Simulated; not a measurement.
**Effect of Li interstitial (started 2.30 Å from the nearest host atom), symmetric start on CoSi2**

Consider a 9-atom supercell of CoSi₂ (space group Fm-3m, No. 225; a = 5.3121 Å; non-magnetic) at its relaxed geometry.

Modification: one Li atom is added in an open site, starting 2.30 Å from the nearest host atom, atoms relaxed at fixed cell.

Level of theory: PBEsol/PAW, without spin-orbit coupling. k-mesh 11×11×11 (Γ-centred); smearing 0.05 eV (Fermi–Dirac).

```yaml
pressure: 8.5 GPa (base 0.0 GPa)
largest_displacement_of_a_host_atom_from_its_site_in_the_perfect_cell: 0.13 Å
final_site_of_the_added_atom: 8 Si at 2.35–2.39 Å and 6 Co at 2.65 Å
```

Other magnetic orders, which the real material may have, were not ruled out. The cell is small, so the values are those of an ordered compound at a high defect concentration; dilute-limit values will differ. The defect started on the symmetric site and kept its symmetry, so it may sit on a saddle. Seeded moments were not kept for Li interstitial (started 2.30 Å from the nearest host atom) and the base. Spin-polarised in the final run: Li interstitial (started 2.30 Å from the nearest host atom); the other runs are not. An odd electron count without spin: CoSi2. The defect cell is spin-polarised and ends with 0.0 μB.
